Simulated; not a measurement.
Band-edge transport in semiconductors and insulators: ZnSe (F-43m) under several functionals (unnamed code with spin-orbit coupling). The PBE cell:

```cif
data_SeZn
_chemical_formula_sum 'Zn1 Se1'
_space_group_name_H-M_alt 'P 1'
_space_group_IT_number 1
_cell_length_a 4.05355
_cell_length_b 4.05355
_cell_length_c 4.05355
_cell_angle_alpha 60.000
_cell_angle_beta 60.000
_cell_angle_gamma 60.000
loop_
_space_group_symop_operation_xyz
  'x, y, z'
loop_
_atom_site_label
_atom_site_type_symbol
_atom_site_fract_x
_atom_site_fract_y
_atom_site_fract_z
_atom_site_occupancy
Zn1 Zn 0.00000 0.00000 0.00000 1
Se1 Se 0.75000 0.75000 0.75000 1
```

```
Functional  cell relaxed with  volume (Å³/atom)  band gap  electron conductivity mass  hole conductivity mass  Seebeck coefficient, n-type 1e19 cm⁻³
----------  -----------------  ----------------  --------  --------------------------  ----------------------  -------------------------------------
PBE                       PBE             23.55   1.03 eV                    0.098 mₑ                 0.72 mₑ                               -64 μV/K
PBEsol                 PBEsol             22.35   1.11 eV                    0.100 mₑ                 0.66 mₑ                               -64 μV/K
r2SCAN                 r2SCAN             22.73   1.75 eV                    0.133 mₑ                 0.68 mₑ                               -81 μV/K
```

For the band gap, PBE gives 1.03 eV and r2SCAN 1.75 eV: PBE lies 41 % below.

The PBE and r2SCAN rows stand on cells whose volumes differ by 3.6 %, so the difference holds the effect of the cell as well as that of the functional.

Masses are for dilute carriers at 300 K, harmonic means over directions unless an axis is named. Seebeck coefficients are for the stated density at 300 K, with one relaxation time for all states and whether or not that doping can be reached.
